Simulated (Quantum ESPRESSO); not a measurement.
σyy against uniaxial strain in diamond-structure Si (space group 227): C12 (Quantum ESPRESSO, PBE)

```yaml
crystal:
  lattice:
    - [0.00000, 2.73458, 2.73458]
    - [2.69356, 0.00000, 2.73458]
    - [2.69356, 2.73458, 0.00000]
  atoms:
    - { symbol: Si, position: [0.50000, 0.50000, 0.50000] }
    - { symbol: Si, position: [0.75000, 0.75000, 0.75000] }
```

Method of the run: PBE, PSlibrary PAW (PBE) pseudopotentials (plane waves; Quantum ESPRESSO 7.5). Settings: ecutwfc = 65 Ry; ecutrho = 390 Ry; occupations = smearing; smearing = fd; degauss = 0.000734986 Ry; potentials = {Si: Si.pbe-n-kjpaw_psl.1.0.0.UPF}; K_POINTS = automatic 12 12 12 0 0 0; conv_thr = 1e-10 Ry. The cell above is the first row's. The rows stretch one cube axis (x) by the strain ε and hold the other two. Stress is positive in tension. In all rows fractional positions and the k mesh are held.

| ε (%) | σyy (GPa) |
|---|---|
| -1.5 | ? |
| -1.0 | -0.59 |
| -0.5 | -0.29 |
| 0.0 | 0.00 |
| 0.5 | 0.28 |
| 1.0 | 0.55 |
| 1.5 | 0.80 |
| 2.0 | 1.05 |

Question: Fit σyy against ε with a parabola, and predict the withheld value at ε = -1.5.

Answer: Least squares gives σyy = 0.001 + 0.5688·ε - 0.0224·ε². Residuals (row less fit): 0.000, -0.001, -0.001, 0.000, 0.003, -0.004, 0.001; standard error 0.002 (degrees of freedom: 4). The slope at ε = 0, 0.5688 GPa per cent, gives C12 ≈ 100 × 0.5688 = 57 GPa, for the static lattice. At the withheld row, σyy = 0.001 + 0.5688 × (-1.5) - 0.0224 × (-1.5)² = -0.903 GPa. The calculation gives -0.91 GPa, 0.007 GPa below the prediction (0.4 % of the range of σyy in the table). The row lies outside the fitted rows, so this is an extrapolation.

Carrying the step between the two nearest rows on in a straight line would have given -0.89, off by 0.02; series whose last step already gives the withheld value aren't shown. The reference cell has the volume at which an earlier scan in this program and functional put its minimum by a fit. The runs keep the symmetry of the cell, so they don't test it for distortions. The unstrained cell stands at a pressure of 0.00 GPa, and the constants belong to that pressure. By symmetry this strain leaves no force on the atoms; the largest in the rows is 0.000 eV/Å. Cutoffs and mesh are single choices, not tested for convergence of this quantity. Series with a scatter that would blur these digits, or in which a gap closes, are not shown. Strain series were run only where this level's volume lies within 10 % of a first guess from the measured size.
